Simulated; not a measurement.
System: N vacancy in wurtzite AlN (charge state -1). The step: one N atom jumps into the vacancy from a nearby N site; the atom moves 3.18 Å along (-0.70, -0.35, 0.51) of the unit cell; the moving atom starts with neighbours Al at 1.86, 2 Al at 1.89, Al at 1.92 Å and ends with 3 Al at 1.91, Al at 2.01 Å. DFT values are from the program (plane-wave PAW, 420 eV unless said) in a cell of 192 host sites, spin-restricted, static, with no finite-size correction. The charge state is imposed; whether it is stable for some Fermi level was not computed. Forms of the defect that were not tried may lie lower. For the PBE band: the saddle point's order was not checked.

```json
[
 {"Level": "PBE, the Γ point alone, band relaxed", "Forward barrier (eV)": "2.50", "Cost of the band or of the saddle's single point": "very roughly 2.1 core-hours"},
 {"Level": "PBE, a 2×2×2 k-point mesh shifted by half a step along c, same geometries", "Forward barrier (eV)": "2.64", "Cost of the band or of the saddle's single point": "around 9 core-minutes (rough)"},
 {"Level": "r2SCAN at 500 eV, the Γ point alone, same geometries", "Forward barrier (eV)": "2.74", "Cost of the band or of the saddle's single point": "very roughly 2.8 core-minutes"}
]
```

At the Γ point alone and the same geometries, HSE06 less PBE is +0.25 eV for this barrier.

The program is a code for electronic structure.
